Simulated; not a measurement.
Starting structure for GeH3 on the (100) surface of germanium (p(2x2) alternately buckled dimers; a constructed slab, bottom: dihydride, held), one in a cell of 66 Å², started at the site 'hollow Ge-Ge-Ge over Ge at depth 3.0 Å'.

```yaml
crystal:
  lattice:
    - [8.14587, 0.00000, 0.00000]
    - [0.00000, 8.14587, 0.00000]
    - [0.00000, 0.00000, 30.50000]
  atoms:
    - { symbol: Ge, position: [0.25000, 0.00000, 0.34812] }
    - { symbol: Ge, position: [0.75000, 0.00000, 0.34812] }
    - { symbol: Ge, position: [0.25000, 0.50000, 0.34812] }
    - { symbol: Ge, position: [0.75000, 0.50000, 0.34812] }
    - { symbol: Ge, position: [0.25000, 0.25000, 0.39534] }
    - { symbol: Ge, position: [0.75000, 0.25000, 0.39534] }
    - { symbol: Ge, position: [0.25000, 0.75000, 0.39534] }
    - { symbol: Ge, position: [0.75000, 0.75000, 0.39534] }
    - { symbol: Ge, position: [0.99798, 0.25025, 0.44210] }
    - { symbol: Ge, position: [0.50202, 0.24975, 0.44210] }
    - { symbol: Ge, position: [0.99798, 0.74975, 0.44210] }
    - { symbol: Ge, position: [0.50202, 0.75025, 0.44210] }
    - { symbol: Ge, position: [0.99146, 0.00000, 0.48903] }
    - { symbol: Ge, position: [0.50156, 0.00000, 0.48925] }
    - { symbol: Ge, position: [0.99844, 0.50000, 0.48925] }
    - { symbol: Ge, position: [0.50854, 0.50000, 0.48903] }
    - { symbol: Ge, position: [0.24535, 0.00000, 0.53298] }
    - { symbol: Ge, position: [0.74599, 0.00000, 0.53930] }
    - { symbol: Ge, position: [0.25465, 0.50000, 0.53298] }
    - { symbol: Ge, position: [0.75401, 0.50000, 0.53930] }
    - { symbol: Ge, position: [0.25000, 0.25000, 0.57925] }
    - { symbol: Ge, position: [0.75000, 0.25000, 0.58772] }
    - { symbol: Ge, position: [0.25000, 0.75000, 0.57925] }
    - { symbol: Ge, position: [0.75000, 0.75000, 0.58772] }
    - { symbol: Ge, position: [0.01083, 0.23375, 0.63209] }
    - { symbol: Ge, position: [0.48917, 0.26625, 0.63209] }
    - { symbol: Ge, position: [0.01083, 0.76625, 0.63209] }
    - { symbol: Ge, position: [0.48917, 0.73375, 0.63209] }
    - { symbol: Ge, position: [0.07854, 0.00000, 0.68573] }
    - { symbol: Ge, position: [0.37519, 0.00000, 0.65713] }
    - { symbol: Ge, position: [0.12481, 0.50000, 0.65713] }
    - { symbol: Ge, position: [0.42146, 0.50000, 0.68573] }
    - { symbol: H, position: [0.39806, 0.00000, 0.31517] }
    - { symbol: H, position: [0.10194, 0.00000, 0.31517] }
    - { symbol: H, position: [0.89806, 0.00000, 0.31517] }
    - { symbol: H, position: [0.60194, 0.00000, 0.31517] }
    - { symbol: H, position: [0.39806, 0.50000, 0.31517] }
    - { symbol: H, position: [0.10194, 0.50000, 0.31517] }
    - { symbol: H, position: [0.89806, 0.50000, 0.31517] }
    - { symbol: H, position: [0.60194, 0.50000, 0.31517] }
    - { symbol: Ge, position: [0.72687, 0.21960, 0.67917] }
    - { symbol: H, position: [0.90487, 0.21960, 0.69556] }
    - { symbol: H, position: [0.63786, 0.37375, 0.69556] }
    - { symbol: H, position: [0.63786, 0.06544, 0.69556] }
```

The numbers are results of PBE (plane waves to 420 eV, PAW), not measurements.

Model: 44-atom slab, 11.3 Å thick at the start with caps and adatoms under the adsorbate (thin: gaps and levels are the slab's own), 3x3x1 mesh, Fermi-Dirac 0.01 eV, dipole correction, 24 atoms held, the rest relaxed; no symmetry held; spin-polarised, no spin-orbit, no U, no dispersion correction. Held atoms (counted from 1): 1, 2, 3, 4, 5, 6, 7, 8, 9, 10, 11, 12, 13, 14, 15, 16, 33, 34, 35, 36, 37, 38, 39, 40.

### Question
Which atoms move most when this structure relaxes, how far, and what energy is gained?

### Answer
the energy falls by 3.39 eV. The run ends with a moment of 0.3 μB a cell, a value that depends on the mesh. At the end it is bonded to Ge. In PBE it is, or lies within 0.03 eV of, the lowest of the starts that converged. Moves over a fifth of the largest (Å, atoms counted from 1):

```json
[
 {"atom": "H43", "Δx": "-1.13", "Δy": "-1.79", "Δz": "2.31"},
 {"atom": "H44", "Δx": "-1.10", "Δy": "-1.78", "Δz": "2.31"},
 {"atom": "Ge41", "Δx": "-1.47", "Δy": "-1.78", "Δz": "1.99"},
 {"atom": "H42", "Δx": "-1.39", "Δy": "-1.76", "Δz": "1.26"}
]
```

Path of the relaxation:

```json
[
 {"step": "1", "E − E_final (eV)": "3.388", "largest force component (eV/Å)": "1.994"},
 {"step": "5", "E − E_final (eV)": "1.986", "largest force component (eV/Å)": "0.418"},
 {"step": "9", "E − E_final (eV)": "1.363", "largest force component (eV/Å)": "0.373"},
 {"step": "13", "E − E_final (eV)": "1.103", "largest force component (eV/Å)": "0.140"},
 {"step": "16", "E − E_final (eV)": "0.598", "largest force component (eV/Å)": "0.640"},
 {"step": "20", "E − E_final (eV)": "0.064", "largest force component (eV/Å)": "0.097"},
 {"step": "24", "E − E_final (eV)": "0.005", "largest force component (eV/Å)": "0.138"},
 {"step": "28", "E − E_final (eV)": "0.000", "largest force component (eV/Å)": "0.011"}
]
```
